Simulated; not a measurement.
Terminations of the (10-10) face of alpha quartz against the chemical potential of O. Δμ(O) runs from -4.16 eV (Si-rich) to 0 (O-rich), a span set by the bulk's formation energy; reservoirs: ½ O2(g), silicon. Values are surface energies in J/m², without vibrational terms. Both slabs are bare (no hydroxyl groups) and relaxed in a 1×1 surface cell, so reconstructions that need a larger cell are left out. The slab with excess O is spin-polarised, with unpaired electrons on its surface O atoms (4 μB per cell), which sit in unbonded pairs on one Si (their pairing to peroxo groups, which would fit in this cell, is not in the comparison and could lower this slab's energy); the stoichiometric one was run without spin. Labels give the top and bottom planes; other terminations than these are not in the comparison.

The numbers are results of PBE (plane waves to 420 eV, PAW), not measurements.

```json
[
 {"Δμ(O) (eV)": "-4.16", "O / O (stoichiometric)": "2.36", "O / O (excess 2 O)": "4.43"},
 {"Δμ(O) (eV)": "-3.33", "O / O (stoichiometric)": "2.36", "O / O (excess 2 O)": "3.95"},
 {"Δμ(O) (eV)": "-2.50", "O / O (stoichiometric)": "2.36", "O / O (excess 2 O)": "3.47"},
 {"Δμ(O) (eV)": "-1.67", "O / O (stoichiometric)": "2.36", "O / O (excess 2 O)": "2.99"},
 {"Δμ(O) (eV)": "-0.83", "O / O (stoichiometric)": "2.36", "O / O (excess 2 O)": "2.51"},
 {"Δμ(O) (eV)": "0.00", "O / O (stoichiometric)": "2.36", "O / O (excess 2 O)": "2.02"}
]
```
